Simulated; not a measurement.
Step 4 of the relaxation of F interstitial in bcc Mo, charge 0: positions (Å) and forces (eV/Å). These are PBE, PAW (plane waves to 420 eV) values and carry that method's errors. 4×4×4 shifted k-points, no spin polarisation. The relaxation began from host sites. No random moves were made, so the site's symmetry is held. Other starts of this defect can end lower.

```
55
Lattice="9.4825 0.0000 0.0000 0.0000 9.4825 0.0000 0.0000 0.0000 9.4825" Properties=species:S:1:pos:R:3:forces:R:3 pbc="T T T"
Mo    -0.0995    -0.0995     0.0000    0.0259    0.0259    0.0000
Mo     1.5804     1.5804     1.9606    0.0000    0.0000   -0.0203
Mo    -0.0247    -0.0247     3.1818   -0.0184   -0.0184    0.0092
Mo     1.5804     1.5804     4.7412    0.0000    0.0000    0.0000
Mo    -0.0247    -0.0247     6.3007   -0.0184   -0.0184   -0.0092
Mo     1.5804     1.5804     7.5219    0.0000    0.0000    0.0203
Mo    -0.0995     3.2604     0.0000    0.0259   -0.0259    0.0000
Mo     1.5804     4.7506     1.5834    0.0000   -0.0243   -0.0093
Mo    -0.0247     3.1855     3.1818   -0.0184    0.0184    0.0092
Mo     1.5804     4.7381     4.7412    0.0000    0.1812    0.0000
Mo    -0.0247     3.1855     6.3007   -0.0184    0.0184   -0.0092
Mo     1.5804     4.7506     7.8990    0.0000   -0.0243    0.0093
Mo     0.0018     6.3216     0.0000    0.0628    0.0000    0.0000
Mo     1.5804     7.8927     1.5834    0.0000    0.0243   -0.0093
Mo     0.0079     6.3216     3.1683   -0.1151    0.0000   -0.1374
Mo     1.5804     7.9052     4.7412    0.0000   -0.1812    0.0000
Mo     0.0079     6.3216     6.3141   -0.1151    0.0000    0.1374
Mo     1.5804     7.8927     7.8990    0.0000    0.0243    0.0093
Mo     3.2604    -0.0995     0.0000   -0.0259    0.0259    0.0000
Mo     4.7506     1.5804     1.5834   -0.0243    0.0000   -0.0093
Mo     3.1855    -0.0247     3.1818    0.0184   -0.0184    0.0092
Mo     4.7381     1.5804     4.7412    0.1812    0.0000    0.0000
Mo     3.1855    -0.0247     6.3007    0.0184   -0.0184   -0.0092
Mo     4.7506     1.5804     7.8990   -0.0243    0.0000    0.0093
Mo     3.2604     3.2604     0.0000   -0.0259   -0.0259    0.0000
Mo     4.7568     4.7568     1.5885   -0.1048   -0.1048   -0.1423
Mo     3.1855     3.1855     3.1818    0.0184    0.0184    0.0092
Mo     4.7453     4.7453     4.7412    0.0647    0.0647    0.0000
Mo     3.1855     3.1855     6.3007    0.0184    0.0184   -0.0092
Mo     4.7568     4.7568     7.8940   -0.1048   -0.1048    0.1423
Mo     3.1590     6.3216     0.0000   -0.0628    0.0000    0.0000
Mo     4.7568     7.8865     1.5885   -0.1048    0.1048   -0.1423
Mo     3.1529     6.3216     3.1683    0.1151    0.0000   -0.1374
Mo     4.7453     7.8980     4.7412    0.0647   -0.0647    0.0000
Mo     3.1529     6.3216     6.3141    0.1151    0.0000    0.1374
Mo     4.7568     7.8865     7.8940   -0.1048    0.1048    0.1423
Mo     6.3216     0.0018     0.0000    0.0000    0.0628    0.0000
Mo     7.8927     1.5804     1.5834    0.0243    0.0000   -0.0093
Mo     6.3216     0.0079     3.1683    0.0000   -0.1151   -0.1374
Mo     7.9052     1.5804     4.7412   -0.1812    0.0000    0.0000
Mo     6.3216     0.0079     6.3141    0.0000   -0.1151    0.1374
Mo     7.8927     1.5804     7.8990    0.0243    0.0000    0.0093
Mo     6.3216     3.1590     0.0000    0.0000   -0.0628    0.0000
Mo     7.8865     4.7568     1.5885    0.1048   -0.1048   -0.1423
Mo     6.3216     3.1529     3.1683    0.0000    0.1151   -0.1374
Mo     7.8980     4.7453     4.7412   -0.0647    0.0647    0.0000
Mo     6.3216     3.1529     6.3141    0.0000    0.1151    0.1374
Mo     7.8865     4.7568     7.8940    0.1048   -0.1048    0.1423
Mo     6.3216     6.3216     0.0000    0.0000    0.0000    0.0000
Mo     7.8865     7.8865     1.5885    0.1048    0.1048   -0.1423
Mo     6.3216     6.3216     3.2013    0.0000    0.0000   -0.4138
Mo     7.8980     7.8980     4.7412   -0.0647   -0.0647    0.0000
Mo     6.3216     6.3216     6.2812    0.0000    0.0000    0.4138
Mo     7.8865     7.8865     7.8940    0.1048    0.1048    0.1423
F      1.5804     1.5804     0.0000    0.0000    0.0000    0.0000
```

The cell's energy here lies 0.050 eV above the relaxed end, reached after 6 steps.
